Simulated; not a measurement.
The parent structure is LaAlO3 (space group R-3c, No. 167; a = 5.353 Å, c = 13.048 Å (hexagonal axes)). Axes: x lies along a and z along c of the hexagonal cell.

The values are results of an electronic-structure code, PBEsol, PAW, cutoff 420 eV, spin-orbit coupling left out, earlier PAW set, not measurements.

For the base:

The band gap is 3.94 eV and the pressure comes out as 0.00 GPa.

The change: the symmetric strain tensor [-0.0256 0.0122 0.0057; 0.0122 0.0003 -0.0106; 0.0057 -0.0106 0.0038], atoms relaxed at fixed cell.

Problem. Predict the new valence-band top at Γ.

Solution. The valence-band top at Γ (three highest levels, from the VBM) amounts to 0.00, -0.27, -0.37 eV.

Problem. Estimate the effect on the band gap.

Solution. The band gap drops by 0.19 eV to 3.75 eV.

Problem. How does this affect the pressure?

Solution. The pressure (mean of the normal stresses, compression positive) goes from zero to 4.89 GPa.

Whether these cells are dynamically stable was not tested.
